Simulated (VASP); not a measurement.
# CsBr: stress against strain

CsBr (CsCl type, Pm-3m, 38.333 Å³/atom and stress up to 0.01 GPa in the relaxed cell, cube axes along x, y and z) under an equal strain ε along x and y, with z held. PBEsol in VASP (plane waves, PAW), 480 eV, 8×8×8 Γ-centred mesh, Gaussian smearing 0.05 eV; ions are relaxed, or left where forces stay under 0.02 eV/Å, within the symmetry of each cell. Stress is positive for a compressed cell.

Here s stands for strain and y for stress xx.

```csv
strain (%),stress xx (GPa)
-3.00,?
-1.50,0.63
-1.00,0.40
-0.50,0.19
0.00,-0.01
0.50,-0.20
1.00,-0.38
1.50,-0.56
```

The 7 complete rows are fitted with a straight line, y against s. Means: s 0, y 0.010. About the means, the sum of products is -2.7600 and the sum of squares of s is 7.0000; the slope is their ratio. Least squares gives y = 0.010 - 0.3943·s. Residuals (row less fit): 0.029, -0.004, -0.017, -0.020, -0.013, 0.004, 0.021; standard error 0.021 (degrees of freedom: 5). The slope gives the elastic constants C11 + C12 = 39.4 ± 0.8 GPa (± standard error of the fit, which holds the terms cut off).

Q: Predict the withheld y at s = -3.00 from the fit, and compare with the calculation.

A: y = 0.010 - 0.3943 × (-3.0) = 1.193 GPa. The calculation gives 1.36 GPa, 0.167 GPa above the prediction (8.7 % of the range of y in the table). The row lies outside the fitted rows, so this is an extrapolation. From the scatter of the fitted rows alone, a prediction at this place has a standard error of 0.032 GPa, so the miss is 5.2 times that.

A polynomial of degree 2 through the 12 other runs of the series gives 1.35 there, so most of the miss is curvature that the fit leaves out. Rows are the converged runs of the series near zero and its far end, less any whose ions stayed unrelaxed beside relaxed ones; series whose fitted rows scatter by over a few per cent of the range, as at a crossing or softening among them, aren't shown in this form. Most that stay on the fit to the last digits aren't either.
